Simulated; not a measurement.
# BeSe: response to strain

Start from BeSe in the zinc blende structure (space group F-43m, No. 216; a = 5.1778 Å). Axes: x, y, z lie along the cube axes.

Strains are applied to the cell and any free atomic positions relax; under biaxial strain the out-of-plane vector relaxes too; under stress the whole cell relaxes.

Level of theory: PBE (plane waves to 420 eV, PAW, scalar-relativistic without spin-orbit coupling).

Candidates:
(a) tensor shear ε_yz = −0.77 %
(b) uniaxial stress, 1 GPa compression along x
(c) strain tensor (xx, yy, zz, yz, xz, xy) = (−1.54, +0.01, −0.78, −0.12, +1.87, −0.04) %
(d) biaxial strain −1.86 %, plane normal [110], relaxed out of plane
(e) strain tensor (xx, yy, zz, yz, xz, xy) = (−1.10, −0.21, +0.13, +0.10, +0.70, −1.14) %

For the base:

The band gap comes out as 2.67 eV.

Order them by band gap, lowest first.

(c) strain tensor (xx, yy, zz, yz, xz, xy) = (−1.54, +0.01, −0.78, −0.12, +1.87, −0.04) % (2.39 eV), (d) biaxial strain −1.86 %, plane normal [110], relaxed out of plane (2.44 eV), (e) strain tensor (xx, yy, zz, yz, xz, xy) = (−1.10, −0.21, +0.13, +0.10, +0.70, −1.14) % (2.48 eV), (b) uniaxial stress, 1 GPa compression along x (2.56 eV), (a) tensor shear ε_yz = −0.77 % (2.61 eV)

Stability under load was not tested beyond the relaxation.

The program is a first-principles code.
